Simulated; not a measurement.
The reference is HfN in the rock salt structure (space group Fm-3m, No. 225; a = 4.548 Å; relaxed with 0.1 eV smearing). Axes: x, y, z lie along the cube axes.

(Cell as relaxed with PBE.)

Levels (PAW, earlier PAW set): PBE (420 eV, spin-orbit coupling left out); r2SCAN (500 eV, spin-orbit coupling left out).

Each level relaxes its own structure.

```
base                        PBE      r2SCAN
-------------------  ----------  ----------
volume per atom        11.76 Å³    11.59 Å³
lattice parameter a  8.595 bohr  8.553 bohr
band gap                   zero        zero
```

Modification: uniaxial stress, 5 GPa compression along z; all other stress components relax to zero.

```json
[
 {"quantity": "strain response (xx, yy, zz)", "PBE": "(+0.14, +0.14, −0.89) %", "r2SCAN": "?"},
 {"quantity": "energy relative to the base (free energy F)", "PBE": "+1.6 meV/atom", "r2SCAN": "?"},
 {"quantity": "shortest interatomic distance", "PBE": "4.259 bohr", "r2SCAN": "?"}
]
```

Q: What does r2SCAN give?

A: 
- strain response (xx, yy, zz), r2SCAN: (+0.14, +0.14, −0.84) %
- energy relative to the base (free energy F), r2SCAN: +1.5 meV/atom
- shortest interatomic distance, r2SCAN: 4.241 bohr

PBE's shortest interatomic distance lies 0.0186 bohr above r2SCAN's (0.4 %). Neither level is exact; r2SCAN is the comparison here, not a measurement.

Stability under load was not tested beyond the relaxation. The final runs are not spin-polarised. An odd electron count without spin: HfN.
